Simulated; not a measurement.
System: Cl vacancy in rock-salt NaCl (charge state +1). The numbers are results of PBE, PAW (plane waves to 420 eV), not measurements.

64-site cell at the relaxed PBE lattice, the Γ point alone, smearing 0.01 eV, spin-restricted, no finite-size correction. Energies are static. The charge state is imposed; whether it is stable for some Fermi level was not computed. Forms of the defect that were not tried may lie lower.

Barriers: single points on a 2×2×2 k-point mesh shifted by half a step at the bands' geometries.

The only route run: one Cl atom jumps into the vacancy from a nearby Cl site; the atom moves 3.83 Å along (0.00, 0.48, 0.48) of the unit cell; the moving atom starts with neighbours 2 Na at 2.80, 2 Na at 2.86, 2 Na at 2.92 Å and ends with 2 Na at 2.80, 2 Na at 2.86, 2 Na at 2.92 Å. Its barrier is 0.72 eV. The saddle point's order was not checked, and it lies on a symmetry element of the cell, where a band can be held. The defect has 12 equivalent sites to jump to, 4.03 Å away. Attempt frequency: take 10 THz as a typical guess.

Real NaCl is molten at 1200 K, so treat this temperature as a formal extrapolation for a crystal that stays solid. Estimate the defect's diffusion coefficient at 1200 K, how far it wanders in 1 h, and how much an error of 0.1 eV in the barrier would matter.

kT = 0.1034 eV, so each jump happens at Γ = ν exp(−E/kT) = 1.0e13 × exp(−6.96) ≈ 9.5e+09 s⁻¹. For uncorrelated jumps in a cubic host D = z λ² Γ / 6 = 12 × (4.03e-8 cm)² × 9.5e+09 / 6 ≈ 3.1e-05 cm²/s. The root-mean-square distance is √(6Dt) ≈ 0.8 cm. An error of 0.1 eV changes D by a factor exp(0.1/kT) ≈ 2.6, and the distance by its square root. This is the isolated defect's own diffusivity; trapping, its concentration and zero-point motion are left out.
